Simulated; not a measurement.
Data:

```
CELL_PARAMETERS angstrom
      0.00000     2.83198     2.83198
      2.73516     0.09682     2.73516
      2.73516     2.73516     0.09682
ATOMIC_POSITIONS crystal
  P  0.25542 0.24458 0.24458
  Al 0.99458 0.00542 0.00542
```

No spin polarisation.

A single point on AlP with a change (tensor shear ε_yz = +3.54 %), its geometry relaxed with PBEsol.

Method: r2SCAN (PAW, no spin-orbit coupling), earlier PAW set. k-mesh 10×10×10 (Γ-centred); smearing 0.05 eV (Fermi–Dirac).

Predict the gap character, smallest direct gap and pressure.

Gap character: indirect, Γ → X
Smallest direct gap: 3.27 eV
Pressure: 4.5 kbar

Single points use the geometry relaxed with PBEsol. The cells carry an imposed strain or load. Whether these cells are dynamically stable was not tested. The cell was made from AlP in the zinc blende structure (space group F-43m, No. 216) by this change: tensor shear ε_yz = +3.54 %.
